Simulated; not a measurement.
Cost and result by functional for the adsorption energy of F on the 1x1 (101) (indexed on the two-atom tetragonal cell) surface of TiAl (cut with top plane Al + Ti), one in a 2x1 cell, started at the site 'bridge Ti-Ti (span 2.8 Å)', in the program (plane waves, PAW). Single points on the PBE structure, on one kind of machine; costs are rough ratios of the slab run's core time (references not counted) to the cheapest single point. r2SCAN's cost holds its higher cutoff (500 against 420 eV). The yardstick is r2SCAN, the highest level run here, not a measurement.

Set-up: 17 atoms, 7.1 Å thick at the start under the adsorbate (thin: gaps and levels are the slab's own); mesh 5x6x1; 0.1 eV smearing; dipole correction on; 8 atoms held, the rest relaxed; start symmetry kept, larger cells not searched; no spin, no spin-orbit, no U, no dispersion correction. At the end it is bonded to Al + 2 Ti. In PBE it is, or lies within 0.03 eV of, the lowest of the starts that converged. These notes are the PBE run's. Adsorption energies are against ½ F2(g). A negative adsorption energy means that the adsorbate is more stable on the surface than in its reference.

```json
[
 {"functional": "RPBE", "relative cost": "1", "adsorption energy (eV)": "-4.59", "less r2SCAN (eV)": "0.62"},
 {"functional": "r2SCAN", "relative cost": "2", "adsorption energy (eV)": "-5.21", "less r2SCAN (eV)": "0.00"},
 {"functional": "PBE (the relaxed run's value)", "relative cost": "–", "adsorption energy (eV)": "-4.82", "less r2SCAN (eV)": "0.40"}
]
```

Of the other levels, PBE lies closest to r2SCAN (0.40 eV) and RPBE furthest (0.62 eV). Differences are of unrounded values. Closeness to the yardstick is no proof of accuracy.

The program is a first-principles code.
